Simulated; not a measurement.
**Energy of BP in a hypothetical layered β-GaS-type structure (space group No. 194) less that of zinc-blende BP, by level of theory**

No measured value is used here.

| level (code) | value (meV/atom) |
|---|---|
| PBE | ? |
| PBEsol | 548 |
| PBE-D3(BJ) | 568 |

**Question.** Complete the blanks.

**Answer.** 
- PBE, value (meV/atom): 545

Each level is taken at its own relaxed cell. The program's density-functional and Hartree–Fock values are scalar-relativistic unless marked +SOC, with PAW data made under PBE.
